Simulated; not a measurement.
Cell and atoms of amorphous Si₃₀N₄₁Li₃:

```
Li3N41Si30
1.0
    9.57947    -0.03437     0.17309
   -0.03437     9.61566     0.11287
    0.17309     0.11287     9.21781
Si N Li
30 41 3
Cartesian
  7.82478   2.53711   4.67969
  0.98192   9.31281   1.50417
  8.30942   8.01063   3.91184
  4.79031   1.78332   5.48840
  6.16570   0.42058   3.90207
  1.72709   3.97506   3.11481
  5.50146   6.35088   6.92140
  8.15059   4.85254   6.56842
  8.30147   8.68138   9.44089
  3.88676   6.04613   3.08538
  7.55745   5.88227   9.24903
  3.46165   9.57344   2.97299
  3.04269   7.31462   1.22192
  7.09094   5.27289   2.89050
  5.77375   4.44989   4.78737
  2.88710   7.04265   7.71385
  2.48244   4.52525   0.66261
  1.19271   0.20038   7.58601
  7.38443   3.24359   0.32120
  5.71158   0.86221   0.85370
  0.81040   2.87117   5.79695
  0.17684   7.94649   6.38401
  0.72194   5.22755   7.58678
  0.75525   0.83806   4.26950
  3.08273   4.62221   5.71711
  5.51296   8.16097   8.40310
  2.76265   1.82108   0.67769
  0.07071   6.45892   1.68104
  8.20488   1.18919   2.14653
  4.71425   2.55293   8.04720
  6.47641   1.59635   5.14848
  4.02226   0.75818   1.31722
  5.48567   5.74608   3.65507
  1.07054   1.18636   6.11505
  0.84600   4.93970   1.84445
  1.39739   2.72959   4.22603
  3.81018   5.89446   6.66659
  6.13669   2.44515   9.01463
  1.33927   7.64472   1.41794
  8.41403   4.55115   8.31460
  6.78450   8.52215   4.07486
  8.49037   6.89649   0.56834
  1.87642   8.25874   6.95334
  3.82494   7.93089   8.91227
  6.55291   9.16180   9.38453
  9.57594   8.58961   4.95231
  3.52650   5.66561   1.44757
  7.07680   3.84328   3.85794
  4.44582   3.51259   5.39790
  2.27432   3.07123   1.73053
  8.71127   3.34433   5.92978
  8.81948   9.24752   1.77025
  7.01236   4.67900   1.28820
  1.77447   0.32014   2.85845
  9.35076   6.20299   6.68213
  6.21424   6.52893   8.49144
  8.53008   2.20497   0.87102
  1.63356   4.11793   6.60203
  4.33360   1.30659   7.03674
  1.74050   0.77929   9.19303
  6.53528   5.19652   6.15861
  8.42795   6.43939   3.19304
  5.31225   8.03890   6.69272
  3.42888   3.30543   8.80490
  2.72907   5.13688   4.05617
  4.38936   0.50699   4.25205
  1.91419   5.82008   8.62582
  3.76855   7.83999   2.74955
  6.50271   1.09807   2.33733
  8.80082   1.43849   3.75508
  9.18421   8.96886   7.96710
  3.74378   9.20088   6.31583
  0.35237   3.21311   1.23851
  5.27046   7.69590   4.69537
```

Methods: PBE, scalar-relativistic without spin-orbit coupling; r2SCAN, scalar-relativistic without spin-orbit coupling; HSE06, scalar-relativistic without spin-orbit coupling. Neutral PBE cell, which sets geometry, pressure and energy: sampling: a 2×2×2 Γ-centred mesh; Fermi-Dirac width 0.02 eV; no spin polarisation. Exact exchange is cut at the faces of this 9 Å cell, which leaves hybrid gaps a finite-size error.

The cell was made by melting and quenching with the CHGNet potential and then relaxed with DFT. N atoms were pushed apart during the dynamics, to hinder bonds among them. The hot cell started wider than the set density and was brought back towards it in steps. It is the lowest in DFT energy of 2 quenches. It is a model cell: composition and starting density were chosen by hand, and all elements were melted together. No dispersion term was used. The simulated quench is rapid and tends to freeze in more defects than a deposited or slowly cooled glass has. A cell of this size samples the disorder only roughly. Volume and shape were free in the relaxation.

Give the pressure and the spacing of the highest filled and lowest empty levels.


```json
{
 "Pressure on a 2×2×2 Γ-centred mesh": "0.06 GPa",
 "Largest force and stress component on that mesh (the relaxation ran on the zone centre alone)": "0.11 eV/Å and 0.1 GPa",
 "Gap between localised states on a 2×2×2 Γ-centred mesh (PBE)": "2.33 eV",
 "Gap between localised states at the zone centre (PBE)": "2.34 eV",
 "Gap between localised states at the zone centre (r2SCAN)": "2.72 eV",
 "Gap between localised states at the zone centre (HSE06)": "3.60 eV",
 "Distance between the nearest levels spread over more than a fifth of the atoms or a third of the atoms of their main element (six at least) (PBE, zone centre)": "3.30 eV"
}
```

At PBE and the zone centre, how localised are the states just below and above the Fermi level (participation number: the atoms over which a state spreads)?

The highest filled state is spread over 10.9 atoms' worth, largest on N41, with weights by element (charge in smoothed Voronoi cells) N 0.89, Si 0.10, Li 0.01. The lowest empty state is spread over 6.2 atoms' worth, largest on Si30, with weights by element (charge in smoothed Voronoi cells) Si 0.52, N 0.46, Li 0.02.

At PBE the levels at both edges of the gap are localised (band-tail or defect states), and the nearest spread-out levels lie 3.3 eV apart at the zone centre.

Cut-offs for bonds: Si-Si 2.60 Å, Si-N 2.20 Å, Si-Li 2.65 Å, N-N 1.70 Å, N-Li 2.39 Å, Li-Li 2.86 Å. Two cations that share two anions don't count as bonded, nor two that share one unless they lie closer than Si-Si 2.38 Å, Si-Li 2.58 Å, Li-Li 2.78 Å.

Added carriers, by PBE, scalar-relativistic without spin-orbit coupling on the zone centre alone. Charged cells keep the cell fixed and stand in a uniform background, with no image correction, at a width of 0.01 eV; where the count is odd the moment is locked at 1 μB, unless the neutral cell bore moments. Each starts from the undistorted neutral geometry alone. PBE's self-interaction favours spread-out carriers, so it can miss traps that a hybrid finds.

What happens at PBE when the cell takes an extra electron and the atoms relax?

Relaxation lowers the charged cell by 0.76 eV. The largest moves are Si30 0.29 Å, N49 0.18 Å, Li72 0.12 Å, N38 0.10 Å. The level that holds the added charge spreads over 4.4 atoms' worth, most on Si30 (weight 0.45): a localised (trapped) carrier, which neighbours of that atom can share. No bond crosses its cut-off with a change of over 0.15 Å (metal-metal contacts aside). Made neutral again at that geometry, the cell lies +0.78 eV from the neutral start.

What happens at PBE when the cell takes a hole and the atoms relax?

Relaxation lowers the charged cell by 0.09 eV. The largest moves are N41 0.09 Å, Li74 0.07 Å, N69 0.07 Å, N62 0.05 Å. The level that was emptied spreads over 11.2 atoms' worth, most on N63 (weight 0.19): a partly localised carrier. No bond crosses its cut-off with a change of over 0.15 Å (metal-metal contacts aside). Made neutral again at that geometry, the cell lies +0.14 eV from the neutral start.

A PBE run started with 1 μB on atoms that lack a bond or may hold spare charge lost its moments; other starts weren't tried.
